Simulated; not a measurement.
Take BaTiO$_{3}$ (space group R3m, No. 160; a = 5.635 Å, c = 6.926 Å (hexagonal axes)) as the base.

The change: cell and atoms relaxed at a pressure of 0.7 GPa.

Levels (PAW, earlier PAW set): PBEsol (420 eV, scalar-relativistic without spin-orbit coupling); HSE06 (420 eV, scalar-relativistic without spin-orbit coupling); PBEsol+SOC (420 eV, noncollinear with spin-orbit coupling).

One geometry, relaxed with PBEsol, under each level:

```json
[
 {"level": "PBEsol", "band gap": "2.28 eV", "lowest conduction level above the VBM at special points": "Γ 2.28 eV; L 2.44 eV; S₀ 3.90 eV", "electron mass": "–", "hole mass": "2.3 mₑ along k, 1.2 mₑ across (at T)", "pressure": "0.70 GPa"},
 {"level": "HSE06", "band gap": "(withheld)", "lowest conduction level above the VBM at special points": "(withheld)", "electron mass": "–", "hole mass": "–", "pressure": "–"},
 {"level": "PBEsol+SOC", "band gap": "2.27 eV", "lowest conduction level above the VBM at special points": "Γ 2.27 eV; L 2.44 eV; S₀ 3.89 eV; S₂ 3.89 eV", "electron mass": "0.76 mₑ along c, 1.1 mₑ across (at Γ)", "hole mass": "1.9 mₑ along k, 1.2 mₑ across (at H₀)", "pressure": "0.70 GPa"}
]
```

Give the withheld HSE06 results.


- HSE06, band gap: 3.77 eV
- HSE06, lowest conduction level above the VBM at special points: Γ 3.77 eV; L 3.95 eV; S₀ 5.54 eV

Single points use the geometry relaxed with PBEsol. The hybrid gap comes from the SCF mesh plus the semilocal run's edge points and a few special points and is an upper bound. Differences between runs with and without spin-orbit coupling are approximate. Load acts through the strain it causes; cell and atoms are relaxed under it. Effective masses come from finite differences of ±0.01 Å⁻¹. Along k means along the line from Γ to the band edge. No phonon test of stability was made. The runs without spin-orbit coupling are not spin-polarised. This is not the structure that BaTiO3 has at room temperature and ambient pressure.
